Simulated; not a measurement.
```yaml
crystal:
  lattice:
    - [3.88889, 0.00000, 0.00000]
    - [-1.94444, 3.36787, 0.00000]
    - [0.00000, 0.00000, 31.88384]
  atoms:
    - { symbol: Al, position: [0.00000, 0.00000, 0.00007] }
    - { symbol: P, position: [0.00000, 0.00000, 0.07510] }
    - { symbol: Al, position: [0.66667, 0.33333, 0.09996] }
    - { symbol: P, position: [0.66667, 0.33333, 0.17479] }
    - { symbol: Al, position: [0.33333, 0.66667, 0.19989] }
    - { symbol: P, position: [0.33333, 0.66667, 0.27492] }
    - { symbol: Al, position: [0.66667, 0.33333, 0.29995] }
    - { symbol: P, position: [0.66667, 0.33333, 0.37497] }
    - { symbol: Al, position: [0.33333, 0.66667, 0.40001] }
    - { symbol: P, position: [0.33333, 0.66667, 0.47503] }
    - { symbol: Al, position: [0.66667, 0.33333, 0.50007] }
    - { symbol: P, position: [0.66667, 0.33333, 0.57509] }
    - { symbol: Al, position: [0.33333, 0.66667, 0.60013] }
    - { symbol: P, position: [0.33333, 0.66667, 0.67516] }
    - { symbol: Al, position: [0.66667, 0.33333, 0.70003] }
    - { symbol: P, position: [0.66667, 0.33333, 0.77485] }
    - { symbol: Al, position: [0.00000, 0.00000, 0.79996] }
    - { symbol: P, position: [0.00000, 0.00000, 0.87499] }
    - { symbol: Al, position: [0.66667, 0.33333, 0.90001] }
    - { symbol: P, position: [0.66667, 0.33333, 0.97503] }
```

Method: PBE (plane waves to 420 eV, PAW). No spin–orbit coupling; PBE gaps are too small against experiment. Its k-point mesh 9×9×2, Fermi–Dirac width 0.01 eV.

Problem. Which polytype is this, and how does it compare with the cubic form?

Solution. AlP 10H (hchhhhhchh), stacking ACBCBCBCAC, hexagonality 80 %, space group P3m1 (a stacking that need not occur in nature); +3.0 meV/atom against 3C, layer spacing over a = 0.8199 (ideal 0.8165).
